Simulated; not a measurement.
Start of a relaxation of wurtzite ZnS, (11-20) cell, strained to AlAs (ZnS held in this type, which need not be the stable form; held in plane at the lattice of AlAs):

```xyz
8
Lattice="6.9997 0.0000 0.0000 0.0000 6.6429 0.0000 0.0000 0.0000 3.7172" Properties=species:S:1:pos:R:3 pbc="T T T"
Zn     0.0000     0.0000     0.0000
S      0.0000     2.4977     0.0000
Zn     4.6665     3.3215     0.0000
S      4.6665     5.8192     0.0000
Zn     3.4998     0.0000     1.8586
S      3.4998     2.4977     1.8586
Zn     1.1666     3.3215     1.8586
S      1.1666     5.8192     1.8586
```

The numbers are results of PBE (plane waves to 420 eV, PAW), not measurements. Spin–orbit coupling is left out. Its k-point mesh 5×5×8, Fermi–Dirac width 0.01 eV.

Held fixed: cell quantities a, b, angles; free forces relaxed under 0.01 eV/Å.

**Question.** What does it relax into, and how much energy is released?

**Answer.** The energy falls by 0.050 eV, and the end has space group Cmc2_1, which the start had and the run cannot lower.

```xyz
8
Lattice="6.9997 0.0000 0.0000 0.0000 6.6429 0.0000 0.0000 0.0000 3.7219" Properties=species:S:1:pos:R:3 pbc="T T T"
Zn     0.0020     0.0201     0.0000
S     -0.0588     2.4776     0.0000
Zn     4.6644     3.3416     0.0000
S      4.7252     5.7990     0.0000
Zn     3.5019     0.0201     1.8609
S      3.4411     2.4776     1.8609
Zn     1.1646     3.3416     1.8609
S      1.2254     5.7990     1.8609
```
